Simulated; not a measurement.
CdS under load (space group P6_3mc), PBEsol with spin-orbit coupling, rigid bands run with an electronic-structure code. Condition of this run: uniaxial stress zz = -2 GPa (compression positive) (the target of the relaxation). Band gap 0.97 eV, N_c = 1.12e18 cm⁻³ and N_v = 3.68e19 cm⁻³ at 300 K, conductivity masses along x (a = (4.09, 0.00, 0.00) Å; b = (-2.04, 3.54, 0.00) Å; c = (0.00, 0.00, 6.90) Å) of 0.135 mₑ (electrons) and 1.04 mₑ (holes). Take k_BT = 0.02585 eV.

### Question
Find the intrinsic carrier density and the intrinsic Fermi level.

### Answer
n_i = √(N_c N_v) exp(−E_g/2k_BT) = 6.42e18 × exp(−18.76) = 4.6e10 cm⁻³. The level lies (k_BT/2) ln(N_v/N_c) = 45 meV from mid-gap (positive towards the conduction band). Each 0.1 eV added to the gap lowers n_i by a factor of 6.9.

### Question
What thermal injection velocity √(2k_BT/πm) limits a ballistic channel along the direction named?

### Answer
1.46e7 cm/s for electrons and 5.28e6 cm/s for holes, a ratio of √(m_h/m_e) = 2.78, for dilute carriers.

Rigid bands with the computed gap; masses take one relaxation time for all states.
